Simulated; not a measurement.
```xyz
24
Lattice="4.0777 0.0000 0.0000 0.0000 4.0777 0.0000 0.0000 0.0000 35.2286" Properties=species:S:1:pos:R:3 pbc="T T T"
Mg     0.0000     0.0000     0.0812
S      2.0388     0.0000     1.4821
Mg     2.0388     2.0388     2.8827
S      0.0000     2.0388     4.2831
Mg     0.0000     0.0000     5.6835
S      2.0388     0.0000     7.0839
Mg     2.0388     2.0388     8.4843
S      0.0000     2.0388     9.8847
Mg     0.0000     0.0000    11.2850
S      2.0388     0.0000    12.6857
Mg     2.0388     2.0388    14.0866
S      0.0000     2.0388    15.4740
Cd     0.0000     0.0000    17.0156
S      2.0388     0.0000    18.5519
Cd     2.0388     2.0388    20.0881
S      0.0000     2.0388    21.6247
Cd     0.0000     0.0000    23.1615
S      2.0388     0.0000    24.6982
Cd     2.0388     2.0388    26.2349
S      0.0000     2.0388    27.7717
Cd     0.0000     0.0000    29.3082
S      2.0388     0.0000    30.8444
Cd     2.0388     2.0388    32.3808
S      0.0000     2.0388    33.9223
```

Methods: PBE (plane waves to 420 eV, PAW); HSE06 (plane waves to 420 eV, PAW). Geometries and values that name no level are of the first. Spin–orbit coupling is left out; PBE gaps are too small against experiment. Its k-point mesh 6×6×1, Fermi–Dirac width 0.01 eV. HSE06 ran on meshes of its own (5×5×4, 5×5×3); its edges and gaps are taken over the mesh and over extra points off it, mostly where PBE has its edges.

Q: This cell holds two materials in layers. Name them, and give its gap and band alignment.

A: A (001) superlattice of 6 double layers of MgS and 6 of CdS (both in the zinc blende type), in-plane lattice that of Ge; the cell holds Mg6S12Cd6 (MgS and CdS held in this type, which need not be the stable form). Offsets are the edge of CdS less that of MgS.
The strain of bulk MgS held on this lattice, in plane and along the normal is +1.20 %, then -1.73 %, the strain of bulk CdS held on this lattice, in plane and along the normal comes out as -2.68 %, then +3.72 % and the PBE gap of the superlattice over the mesh and listed points off it comes out as 1.39 eV. The valence offset, CdS less MgS (PBE) is +0.78 eV and the valence offset, CdS less MgS (HSE06 edges on the PBE line-up) is +0.87 eV.
